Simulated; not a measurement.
In a bare wurtzite AlN nanowire along [0001], 48 atoms a period, the lowest empty band has its minimum at Γ and lies 0.016 eV higher 0.0387 Å⁻¹ away along the axis.

Calculation: PBE (plane waves to 420 eV, PAW). Mesh 1×1×6. No spin polarisation, so a magnetic state wasn't tested. One-dimensional cell, images about 11 Å apart. An idealised model, cut from the bulk lattice. It keeps the symmetry and period of its start, so it need not be a minimum against all distortions.

### Question
Estimate the electron mass along the axis.

### Answer
For a parabola ΔE = ħ²Δk²/2m, and ħ²/2mₑ = 3.810 eV Å². So m/mₑ = 3.810 × 0.0387²/0.016 = 0.36. The curvature over a step a third as long gives 0.36; the band is close to a parabola here.
